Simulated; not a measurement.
Base system: Mg2Si (space group Fm-3m, No. 225; a = 6.340 Å). Axes: x, y, z lie along the cube axes.

Level of theory: r2SCAN, no SOC, earlier PAW set.

A first run, uniaxial strain ε_zz = +1.50 %, gives secant values C11 ≈ 120 GPa and C12 ≈ 22 GPa from its stress. A second run applies isotropic strain −0.74 %.

Question: What does linear elasticity predict for the bulk modulus −ΔP/(ΔV/V₀) in the second run, and what does the run give?

Answer: Linear elasticity: (C11 + 2 C12)/3 = 55 GPa. The run gives 61 GPa; any difference comes from nonlinear terms at these strains and numerical noise.

Whether these cells are dynamically stable was not tested.
